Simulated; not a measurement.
Adsorption energy and surface dipole of F on the (111) surface of silicon (2x2 Si adatom at T4; a constructed slab, bottom: 4 F on 4 bottom sites), one in a cell of 52 Å², started at the site 'top Si #2', worked from the runs' numbers; total energies count from the potentials' own zero.

These are r2SCAN, at the PBE geometry (plane waves to 500 eV, PAW) values and carry that method's errors.

Slab: 38 atoms, 13.0 Å thick at the start with caps and adatoms under the adsorbate (thin: gaps and levels are the slab's own); k 3x3x1, smearing 0.01 eV, dipole-corrected; single point; on the structure that PBE left under its start's symmetry; spin-polarised, ending with about 1.0 μB a cell; orders that need a larger cell were not tried, no spin-orbit, no U, no dispersion correction. The program's check for a lower electronic state was not made. At the end it is bonded to Si. In PBE it is, or lies within 0.03 eV of, the lowest of the starts that converged; the order may differ at this level.

```
quantity                                                            value
----------------------------------------------------------  -------------
slab with the adsorbate                                     -25137.925 eV
clean slab, same cell and mesh                              -24326.280 eV
reference, ½ F2(g)                                            -806.853 eV
area of the cell                                                 51.82 Å²
change of the step from the bottom to the top vacuum level       0.304 eV
```

Question: What is the adsorption energy against this reference?

Answer: E(slab + adsorbate) − E(slab) − E(reference) = -4.79 eV, so in this state the adsorbate is more stable than in the reference, at a coverage of 1.93 a nm².

Question: What dipole does adsorption add to the slab along the outward normal (Helmholtz relation, ε₀ = 0.005526 e/(V·Å))?

Answer: p = −ε₀·A·ΔV = -0.087 e·Å = -0.42 D; its negative end points to the vacuum, which raises the vacuum level.
